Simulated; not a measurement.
Given:

```
CELL_PARAMETERS angstrom
      3.11008     0.00000     0.00000
     -1.55504     2.84379     0.00000
      0.00000     0.00000     5.26408
ATOMIC_POSITIONS crystal
  Zn 0.33655 0.67311 0.00056
  Zn 0.66345 0.32689 0.50056
  O  0.33903 0.67807 0.37444
  O  0.66097 0.32193 0.87444
```

Method: PBE with spin-orbit coupling, rigid bands (plane waves, PAW). Condition of this run: uniaxial stress along a of 4.4 GPa (compression positive) (the target of the relaxation). How the cell was made: cell and atoms relaxed with PBEsol, then loaded as said.

**Question.** What conductivity effective mass do dilute holes have at 300 K?

**Answer.** 0.54 (x), 2.8 (y), 3.2 (z) mₑ.

**Question.** Predict the electron conductivity mass (n e² τ/σ) at 300 K, by direction if it differs.

**Answer.** 0.164 (x), 0.173 (y), 0.163 (z) mₑ.

**Question.** And the band gap?

**Answer.** 0.73 eV at this level; semilocal functionals usually fall short of the measured gap.

Rigid bands, one relaxation time for all states, no polarons. Geometry: cell and atoms relaxed with PBEsol.
